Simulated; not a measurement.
# Pressure series in WSe2

The reference is WSe₂ (space group P6_3/mmc, No. 194; a = 3.230 Å, c = 12.411 Å; layered, stacked along the Cartesian z axis).

Cell and atoms are relaxed at each pressure.

Computed with PBEsol-D3(BJ)/PAW, scalar-relativistic without spin-orbit coupling.

Notes on the quantities. enthalpy: H = E + PV relative to the base's energy.

```json
[
 {"variant": "base", "width of the top valence band": "1.64 eV", "enthalpy": "–", "smallest direct gap": "1.65 eV"},
 {"variant": "pressure −2 GPa", "width of the top valence band": "1.53 eV", "enthalpy": "-0.24 eV/atom", "smallest direct gap": "1.62 eV"},
 {"variant": "pressure −1 GPa", "width of the top valence band": "1.55 eV", "enthalpy": "-0.12 eV/atom", "smallest direct gap": "1.65 eV"},
 {"variant": "pressure 0.3 GPa", "width of the top valence band": "1.65 eV", "enthalpy": "+0.03 eV/atom", "smallest direct gap": "1.63 eV"},
 {"variant": "pressure 0.7 GPa", "width of the top valence band": "1.65 eV", "enthalpy": "+0.08 eV/atom", "smallest direct gap": "[?]"},
 {"variant": "pressure 1.5 GPa", "width of the top valence band": "1.66 eV", "enthalpy": "+0.17 eV/atom", "smallest direct gap": "1.54 eV"},
 {"variant": "pressure 3 GPa", "width of the top valence band": "1.66 eV", "enthalpy": "+0.34 eV/atom", "smallest direct gap": "[?]"},
 {"variant": "pressure 5 GPa", "width of the top valence band": "1.67 eV", "enthalpy": "+0.57 eV/atom", "smallest direct gap": "[?]"},
 {"variant": "pressure 7.5 GPa", "width of the top valence band": "1.74 eV", "enthalpy": "+0.84 eV/atom", "smallest direct gap": "1.20 eV"},
 {"variant": "pressure 10 GPa", "width of the top valence band": "1.80 eV", "enthalpy": "+1.11 eV/atom", "smallest direct gap": "1.09 eV"}
]
```

Task: Fill in the withheld entries from the trend.

Result: 
- pressure 0.7 GPa, smallest direct gap: 1.60 eV
- pressure 3 GPa, smallest direct gap: 1.44 eV
- pressure 5 GPa, smallest direct gap: 1.33 eV

With W present, leaving out spin-orbit coupling can change the band edges. Load acts through the strain it causes; cell and atoms are relaxed under it. Stability against distortions was not tested. No other phases were tried under pressure.
